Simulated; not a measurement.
**A computed series for Al: response to strain**

The parent structure is Al in the fcc (Cu type) structure (space group Fm-3m, No. 225; a = 3.992 Å). Axes: x, y, z lie along the cube axes.

Strains are applied to the cell and any free atomic positions relax; under biaxial strain the out-of-plane vector relaxes too; under stress the whole cell relaxes.

All numbers come from r2SCAN, PAW, 500 eV (without spin-orbit coupling).

Notes on the quantities. energy relative to the base: free energy F; pressure: mean of the normal stresses, compression positive.

```csv
variant,energy relative to the base,space group,pressure,shortest interatomic distance
base,0 meV/atom,Fm-3m (No. 225),0.0 GPa,2.823 Å
"biaxial strain −0.77 %, plane normal [001], relaxed out of plane",+0.7 meV/atom,I4/mmm (No. 139),0.7 GPa,2.801 Å
"biaxial strain +0.26 %, plane normal [110], relaxed out of plane",+0.2 meV/atom,Immm (No. 71),-0.1 GPa,2.810 Å
"biaxial strain −4.86 %, plane normal [111], relaxed out of plane",+51 meV/atom,R-3m (No. 166),7.8 GPa,2.686 Å
isotropic strain −0.62 %,?,Fm-3m (No. 225),?,2.805 Å
uniaxial strain ε_yy = +0.64 %,+0.2 meV/atom,I4/mmm (No. 139),-0.6 GPa,2.823 Å
uniaxial strain ε_zz = −1.52 %,+1.4 meV/atom,I4/mmm (No. 139),1.5 GPa,2.801 Å
tensor shear ε_xy = +0.61 %,+0.4 meV/atom,Immm (No. 71),0.0 GPa,2.806 Å
tensor shear ε_xz = +2.81 %,+7.9 meV/atom,Immm (No. 71),0.5 GPa,2.743 Å
"uniaxial stress, 2 GPa compression along x",+1.7 meV/atom,I4/mmm (No. 139),–,2.803 Å
```

### Question
What belongs in the blanks?

### Answer

- isotropic strain −0.62 %, energy relative to the base: +1.6 meV/atom
- isotropic strain −0.62 %, pressure: 1.8 GPa

A biaxial case was relaxed in a doubled cell and then solved in the primitive one. Without a gap, meshes like the base's 20×20×20 leave anisotropic stresses uncertain by several tenths of a GPa, and small strain energies with them. Beyond what the load breaks, stability against distortions was not tested.
